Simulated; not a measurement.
Functionals compared on the (10-11) surface of hexagonal (lonsdaleite) Ge in its 1x1 cell, outermost plane spacing 0.52 Å in the ideal cut (one of several cuts of this face), in the program (plane waves, PAW). The structure was relaxed with PBE; the other rows are single points on it, each with its references at the same level. Cutoff 420 eV (500 eV for r2SCAN).

Model: 16-atom slab, 11.0 Å thick at the start, 7x4x1 mesh, Fermi-Dirac 0.025 eV, dipole correction, all atoms relaxed; held to the part of the start's symmetry that mesh and held atoms allow; no spin (no spin-polarised run to compare, though such a face may carry moments), no spin-orbit, no U. The slab shows no gap on its mesh. These notes are the PBE run's.

```json
[
 {"functional": "PBE", "surface energy (J/m²)": "1.05", "work function of the top face (eV)": "4.39", "rough cost of the single point": "–"},
 {"functional": "LDA", "surface energy (J/m²)": "1.28", "work function of the top face (eV)": "4.64", "rough cost of the single point": "about 2.8 core-minutes (a rough figure)"},
 {"functional": "PBEsol", "surface energy (J/m²)": "___", "work function of the top face (eV)": "___", "rough cost of the single point": "about 2.7 core-minutes (a rough figure)"},
 {"functional": "RPBE", "surface energy (J/m²)": "0.94", "work function of the top face (eV)": "4.29", "rough cost of the single point": "about 2.7 core-minutes (a rough figure)"},
 {"functional": "r2SCAN", "surface energy (J/m²)": "1.29", "work function of the top face (eV)": "4.53", "rough cost of the single point": "around 5 core-minutes (rough)"}
]
```

Question: What belongs in the gaps?

Answer: 
- PBEsol, surface energy (J/m²): 1.19
- PBEsol, work function of the top face (eV): 4.46

The program is an electronic-structure code.
